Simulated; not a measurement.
**How the bulk modulus B0 of BaTiO₃ (R3m, No. 160, 5 atoms in the cell; start COD 9014074) moves with the method**

No measured value is used here.

```
level (code)     value (GPa)  cell (Å³/atom)
---------------  -----------  --------------
LDA             147           12.28
PBEsol          123           12.69
r²SCAN   (withheld)           13.03
```

Question: Some entries are withheld; supply them.

Answer: 
- r²SCAN, value (GPa): 115

LDA, PBEsol, r²SCAN: the bulk modulus is −V dP/dV from two relaxed cells at ±2 % in volume. LDA, PBEsol, r²SCAN: the relaxation could not lower the start's symmetry, so the cell can be a saddle point above a distorted one. Each level is taken at its own relaxed cell. Cutoffs differ between the levels. The program's density-functional and Hartree–Fock values are scalar-relativistic unless marked +SOC, with PAW data made under PBE.
